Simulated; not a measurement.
**MgSe: pressure series**

Start from MgSe in the rock salt structure (space group Fm-3m, No. 225).

```yaml
crystal:
  lattice:
    - [0.00000, 2.73618, 2.73618]
    - [2.73618, 0.00000, 2.73618]
    - [2.73618, 2.73618, 0.00000]
  atoms:
    - { symbol: Mg, position: [0.00000, 0.00000, 0.00000] }
    - { symbol: Se, position: [0.50000, 0.50000, 0.50000] }
```

Cell and atoms are relaxed at each pressure.

Level of theory: r2SCAN/PAW, without spin-orbit coupling.

Candidates:
(a) pressure 22.5 GPa
(b) pressure 15 GPa
(c) pressure −2 GPa
(d) pressure 30 GPa

Base values:

The band gap is 2.48 eV.

Question: Order them by band gap, highest first.

Answer: (d) pressure 30 GPa (2.91 eV), (a) pressure 22.5 GPa (2.84 eV), (b) pressure 15 GPa (2.75 eV), (c) pressure −2 GPa (2.42 eV)

Load acts through the strain it causes; cell and atoms are relaxed under it. Stability against distortions was not tested. Competing high-pressure phases were not computed.
